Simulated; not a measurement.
Amorphous titania (Ti₂₀O₄₀), 60 atoms at 3.37 g/cm³, one PBE-relaxed geometry, zone centre. Methods: PBE, scalar-relativistic without spin-orbit coupling; r2SCAN, scalar-relativistic without spin-orbit coupling; HSE06, scalar-relativistic without spin-orbit coupling. Plane waves to 420 eV (r2SCAN 500 eV); exact exchange is cut at the cell's faces. At PBE the levels at both edges of the gap are localised (band-tail or defect states). All rungs ran without spin polarisation.

It comes from a melt-quench run on a machine-learned potential (CHGNet), relaxed afterwards by DFT. O atoms were pushed apart under 1.9 Å during the dynamics, to hinder bonds among them. The hot cell started wider than the set density and was brought back towards it in steps. It is the lowest in DFT energy of 8 quenches. It is a model cell: composition and starting density were chosen by hand, and all elements were melted together. No dispersion term was used. A short ab initio anneal came between quench and relaxation. Its density started from a set value of 3.37 and ended at 3.37 g/cm³. The simulated quench (nominally 120 K/ps over its main leg) is rapid and tends to freeze in more defects than a deposited or slowly cooled glass has. One small periodic cell is one sample of the glass; other quenches scatter about these values. The volume was held where the preparation left it and the shape relaxed, at a PBE pressure of 2.2 GPa. Stress components on the final sampling reach 2.2 GPa. On a 2×2×2 Γ-centred mesh force components of up to 0.17 eV/Å stay, since the relaxation ran on the zone centre alone.

The relaxation ran on the zone centre alone. At PBE the gap between localised states is 2.71 eV on a 2×2×2 Γ-centred mesh, and the spacing at the zone centre alone 2.80 eV.

What zone-centre spacing does r2SCAN give, roughly?

3.13 eV (+0.33 eV against PBE).

What zone-centre spacing does HSE06 give, roughly?

4.35 eV (+1.55 eV against PBE).

The highest filled and the lowest empty state spread over these numbers of atoms (participation numbers): PBE: 7.5 and 6.6; r2SCAN: 7.2 and 6.0; HSE06: 7.4 and 6.7.
